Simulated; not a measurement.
Base system: CsPbCl₃ in the cubic perovskite structure (space group Pm-3m, No. 221; a = 5.7356 Å). Axes: x, y, z lie along the cube axes.

The values are results of PBE, no spin-orbit coupling, not measurements.

For the base:

The volume per atom is 37.74 Å³. The band gap is 2.21 eV and the hole mass is 0.22 mₑ (at R).

One thing is altered: tensile biaxial strain of 0.60 % in the plane normal to [001], as in epitaxy on a mismatched substrate; the out-of-plane cell vector and the atoms relax.

Task: What does the calculation give for the volume per atom, band gap and hole mass after the change?

Result: The volume per atom goes up by 0.38 Å³ (37.74 Å³ → 38.12 Å³); the band gap grows by 0.02 eV to 2.23 eV; the hole mass goes from 0.22 mₑ (at R) to 0.22 mₑ out of plane, 0.23 mₑ in plane (at R).

Spin-orbit coupling, missing from the scalar runs, can matter with Pb. Effective masses come from finite differences of ±0.01 Å⁻¹. No phonon test of stability was made. Many cubic perovskites are stable only at high temperature; tilts and polar distortions were not tested. This is not the structure that CsPbCl3 has at room temperature and ambient pressure.
